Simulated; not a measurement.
Starting geometry of a relaxation of a model of amorphous zirconia (Zr30O60), as a machine-learned potential (CHGNet) and a short ab initio anneal left it, thermal displacements included (the thermostat lags, so the frame can be far hotter than the set 300 K). It is a model cell: composition and starting density were chosen by hand, and all elements were melted together.

```
CELL_PARAMETERS angstrom
     10.59108     0.00000     0.00000
      0.00000    10.59108     0.00000
      0.00000     0.00000    10.59108
ATOMIC_POSITIONS crystal
  Zr 0.60405 0.26692 0.54029
  Zr 0.34632 0.02632 0.68450
  Zr 0.92220 0.81215 0.58022
  Zr 0.88560 0.46798 0.69529
  Zr 0.75486 0.02412 0.43071
  Zr 0.21398 0.73897 0.61554
  Zr 0.14811 0.32707 0.84963
  Zr 0.25867 0.31728 0.17534
  Zr 0.10036 0.23430 0.54810
  Zr 0.36263 0.55522 0.37739
  Zr 0.71273 0.54280 0.46400
  Zr 0.41854 0.05048 0.36804
  Zr 0.41243 0.49637 0.68156
  Zr 0.09413 0.67417 0.88723
  Zr 0.97213 0.22759 0.15043
  Zr 0.57413 0.79358 0.20112
  Zr 0.05781 0.50299 0.33350
  Zr 0.54767 0.78811 0.54039
  Zr 0.12402 0.98306 0.89032
  Zr 0.41719 0.55916 0.02670
  Zr 0.47271 0.97140 0.00202
  Zr 0.82102 0.89451 0.97023
  Zr 0.55950 0.22732 0.89438
  Zr 0.59645 0.74359 0.83553
  Zr 0.86288 0.11376 0.73680
  Zr 0.09533 0.98735 0.36629
  Zr 0.66235 0.24746 0.19513
  Zr 0.22983 0.80944 0.15508
  Zr 0.75572 0.49924 0.01921
  Zr 0.92140 0.74550 0.21395
  O  0.01128 0.82839 0.95330
  O  0.08967 0.85172 0.51568
  O  0.66382 0.39098 0.34083
  O  0.23242 0.10143 0.49659
  O  0.59297 0.66746 0.37365
  O  0.50150 0.85191 0.72002
  O  0.22708 0.40663 0.35060
  O  0.60654 0.35404 0.02810
  O  0.46995 0.43831 0.51329
  O  0.38284 0.66682 0.54879
  O  0.11037 0.65952 0.23129
  O  0.08890 0.17391 0.28194
  O  0.64658 0.91129 0.90870
  O  0.47382 0.11176 0.54917
  O  0.04497 0.70020 0.71201
  O  0.58380 0.92672 0.37064
  O  0.89369 0.05930 0.93653
  O  0.87685 0.62641 0.07433
  O  0.26720 0.93224 0.01552
  O  0.61037 0.61255 0.08733
  O  0.26288 0.93099 0.29656
  O  0.47194 0.77054 0.00377
  O  0.80807 0.32241 0.09343
  O  0.73775 0.13514 0.57714
  O  0.85037 0.60446 0.31581
  O  0.62032 0.15337 0.36633
  O  0.38438 0.69857 0.23493
  O  0.24069 0.58352 0.73951
  O  0.23091 0.88701 0.77118
  O  0.70609 0.17379 0.81203
  O  0.18008 0.62930 0.43918
  O  0.86459 0.62622 0.56817
  O  0.82545 0.14033 0.25232
  O  0.96979 0.09429 0.48268
  O  0.36058 0.89050 0.52447
  O  0.04353 0.48651 0.82757
  O  0.53551 0.32497 0.71992
  O  0.95274 0.93971 0.72323
  O  0.59596 0.61142 0.61979
  O  0.23000 0.34500 0.68040
  O  0.37823 0.46716 0.20143
  O  0.16970 0.13732 0.77967
  O  0.09071 0.18874 0.00063
  O  0.00469 0.40196 0.47693
  O  0.05765 0.40054 0.16250
  O  0.29412 0.38521 0.97937
  O  0.04199 0.90336 0.19762
  O  0.24719 0.66835 0.99150
  O  0.57537 0.12598 0.06207
  O  0.42130 0.08565 0.85244
  O  0.75325 0.38889 0.58304
  O  0.47567 0.57247 0.84961
  O  0.75305 0.85783 0.14097
  O  0.96567 0.27232 0.68932
  O  0.76434 0.47730 0.83270
  O  0.46782 0.94295 0.18847
  O  0.36702 0.18918 0.26002
  O  0.74717 0.88680 0.56865
  O  0.78390 0.73586 0.85857
  O  0.89457 0.87217 0.37754
```

Computed with PBE, scalar-relativistic without spin-orbit coupling (plane waves to 420 eV, PAW). Sampling: the zone centre alone; Fermi-Dirac width 0.02 eV; no spin polarisation. The cell may change its shape at fixed volume.

Cut-offs for bonds: Zr-Zr 3.41 Å, Zr-O 2.66 Å, O-O 1.58 Å. Two cations that share two anions don't count as bonded, nor two that share one unless they lie closer than Zr-Zr 3.32 Å.

Task: What does the relaxation do?

Result: The energy falls by 154 meV/atom in 27 steps, and the largest force component goes from 3.70 to 0.024 eV/Å. The run converged. Stress components of up to 3.9 GPa stay. Mean coordination at one set of cut-offs (metal atoms count anions alone where O, N, F or Cl are present): Zr 6.07 to 6.27, O 3.03 to 3.13.

Task: Which 6 atoms move most, and how (Å, apart from the cell's own change and a common shift)?

Result: 
| atom | dx | dy | dz |
|---|---|---|---|
| O83 | -0.18 | -0.11 | 0.95 |
| O48 | -0.25 | 0.81 | -0.31 |
| O89 | 0.12 | 0.23 | -0.85 |
| O47 | 0.62 | -0.10 | 0.56 |
| O66 | 0.19 | -0.13 | 0.75 |
| Zr25 | -0.01 | 0.40 | -0.66 |
